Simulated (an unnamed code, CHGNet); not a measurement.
**How well does each level of theory give the formation enthalpy of hexagonal WC?**

Reference value: -0.210 ± 0.009 eV/atom (measured, 298 K, copied from a table, unchecked, not corrected to a static lattice; as tabulated in Wang et al. (2021), doi:10.1038/s41598-021-94550-5).

```json
[
 {"level (code)": "CHGNet 0.3.0", "value (eV/atom)": "0.025", "difference (eV/atom)": "+0.235"},
 {"level (code)": "LDA (unnamed code)", "value (eV/atom)": "-0.254", "difference (eV/atom)": "-0.044"},
 {"level (code)": "PBE (unnamed code)", "value (eV/atom)": "-0.145", "difference (eV/atom)": "+0.065"},
 {"level (code)": "PBEsol (unnamed code)", "value (eV/atom)": "-0.236", "difference (eV/atom)": "-0.026"},
 {"level (code)": "r²SCAN (unnamed code)", "value (eV/atom)": "-0.177", "difference (eV/atom)": "+0.033"},
 {"level (code)": "HSE06 (unnamed code)", "value (eV/atom)": "-0.192", "difference (eV/atom)": "+0.018"},
 {"level (code)": "PBE0 (unnamed code)", "value (eV/atom)": "-0.194", "difference (eV/atom)": "+0.016"}
]
```

Once the reference is moved by up to 0.100 eV/atom (a margin picked here for doubts on the reference and the settings, and for temperature and zero-point motion) and values within 0.010 eV/atom count as equal, the nearest can be PBE0 (+0.016 eV/atom), HSE06 (+0.018 eV/atom), PBEsol (-0.026 eV/atom), r²SCAN (+0.033 eV/atom), LDA (-0.044 eV/atom) or PBE (+0.065 eV/atom).

The measured value isn't corrected to a static lattice, so vibrations enter the comparison.  Density-functional levels without +SOC have no spin–orbit coupling, which shifts binding energies of heavy elements. HSE06, PBE0: the run has no spin polarisation, which suits WC, tungsten and graphite, as none of them is magnetic. Each level is taken at its own relaxed cell. Cutoffs and k meshes differ between the levels. The unnamed code's density-functional and Hartree–Fock values are scalar-relativistic unless marked +SOC, with PAW data made under PBE.

Machine-learned potentials (CHGNet 0.3.0) are trained on DFT data: a solid inside that data is no test of them.

Differences are worked out from the printed values.

The unnamed code is a first-principles code.
